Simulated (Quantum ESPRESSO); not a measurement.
A self-consistent single point of C (P-1, 2 atoms in the cell) with Quantum ESPRESSO.

Level of theory: vdW-DF2, SSSP 1.1.2 efficiency (PBE) pseudopotentials (plane waves; Quantum ESPRESSO 7.5).

```yaml
crystal:
  lattice:
    - [2.18163, 0.00000, 0.00000]
    - [-1.09082, 1.88935, 0.00000]
    - [0.00000, 0.00000, 3.54209]
  atoms:
    - { symbol: C, position: [0.34188, 0.67541, 0.24679] }
    - { symbol: C, position: [0.65812, 0.32459, 0.75321] }
```

Reference input (self-consistent single point, DFT, PBE, plane waves, SSSP 1.1.2 efficiency (PBE) pseudopotentials): ecutwfc = 45 Ry; ecutrho = 360 Ry; occupations = smearing; smearing = methfessel-paxton; degauss = 0.0036749 Ry; potentials = {C: C.pbe-n-kjpaw_psl.1.0.0.UPF}; K_POINTS = automatic 12 12 6 0 0 0; conv_thr = 1e-10 Ry; mixing_beta = 0.5. This run's input differs from it in these lines:

```diff
@@ -17,2 +17,3 @@
    degauss = 0.0036749,
+   input_dft = 'vdw-df2',
 /
```

Log, with long lists cut:

```
     Self-consistent Calculation

     iteration #  1     ecut=    45.00 Ry     beta= 0.50

     Threshold (ethr) on eigenvalues was too large:
     Diagonalizing with lowered threshold

     total energy              =     -37.37115587 Ry
     estimated scf accuracy    <       0.00289363 Ry

     iteration #  2     ecut=    45.00 Ry     beta= 0.50

     total energy              =     -37.37161408 Ry
     estimated scf accuracy    <       0.00054878 Ry

     iteration #  3     ecut=    45.00 Ry     beta= 0.50

     total energy              =     -37.37175618 Ry
     estimated scf accuracy    <       0.00001433 Ry

   [... 3 blocks of this kind left out ...]

     iteration #  7     ecut=    45.00 Ry     beta= 0.50

     total energy              =     -37.37177157 Ry
     estimated scf accuracy    <          3.5E-10 Ry

     iteration #  8     ecut=    45.00 Ry     beta= 0.50
     End of self-consistent calculation

     Number of k-points >= 100: set verbosity='high' to print the bands.

     the Fermi energy is     9.9744 ev

!    total energy              =     -37.37177157 Ry
     estimated scf accuracy    <          6.2E-12 Ry
     smearing contrib. (-TS)   =       0.00002027 Ry
     internal energy E=F+TS    =     -37.37179184 Ry

     convergence has been achieved in   8 iterations

     Forces acting on atoms (cartesian axes, Ry/au):

     atom    1 type  1   force =     0.00296600    0.00687198   -0.00973584
     atom    2 type  1   force =    -0.00296600   -0.00687198    0.00973584

     Total force =     0.017367     Total SCF correction =     0.000002

          total   stress  (Ry/bohr**3)                   (kbar)     P=      204.32
   0.00154532   0.00001786   0.00001054          227.32        2.63        1.55
   0.00001786   0.00147559  -0.00001276            2.63      217.07       -1.88
   0.00001054  -0.00001276   0.00114581            1.55       -1.88      168.55

   JOB DONE.
```

The run converged in 8 iterations. Against the reference run the pressure goes from -7.23 to 20.43 GPa and the largest force goes from 0.306 to 0.316 eV/Å.

The starting cell was generated: these elements placed on a structure prototype, without a prior relaxation; it need not be a known phase or ordering of this composition. Its atoms were displaced at random from the sites of space group no. 194. With a pressure of about 20 GPa the cell is away from its equilibrium volume at this level.

Cost on one core of a shared machine: roughly 2 min.
